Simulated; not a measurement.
Defect migration in zinc-blende AlSb: interstitial Sb, charge state +1. The step: one Sb atom jumps by itself; the atom moves 1.73 Å along (0.16, 0.15, 0.16) of the unit cell; the moving atom starts with neighbours Al at 2.66, 2 Al at 2.85, Al at 2.93; 2 Sb at 3.06, 2 Sb at 3.21, 2 Sb at 3.44 Å and ends with 3 Al at 2.78; 3 Sb at 2.86 Å. DFT values are from the program (plane-wave PAW, 420 eV unless said) in a cell of 64 host sites, spin-restricted, static, with no finite-size correction. The charge state is imposed; whether it is stable for some Fermi level was not computed. Sites that were not tried may lie lower. The start lies 0.22 eV above the lowest site run (PBE). For the PBE band: the saddle point's order was not checked, and it lies on a symmetry element of the cell, where a band can be held.

```json
[
 {"Level": "CHGNet universal potential (has no charge state), its own band", "Forward barrier (eV)": "0.03", "Cost of the band or of the saddle's single point": "-"},
 {"Level": "PBE, one k-point at (0.250, 0.250, 0.250), band relaxed", "Forward barrier (eV)": "0.20", "Cost of the band or of the saddle's single point": "very roughly 40 core-minutes"},
 {"Level": "PBE, a 2×2×2 k-point mesh shifted by half a step, same geometries", "Forward barrier (eV)": "0.30", "Cost of the band or of the saddle's single point": "very roughly 6 core-minutes"},
 {"Level": "r2SCAN at 500 eV, one k-point at (0.250, 0.250, 0.250), same geometries", "Forward barrier (eV)": "0.23", "Cost of the band or of the saddle's single point": "very roughly 2.8 core-minutes"}
]
```

The program is a code for electronic structure.
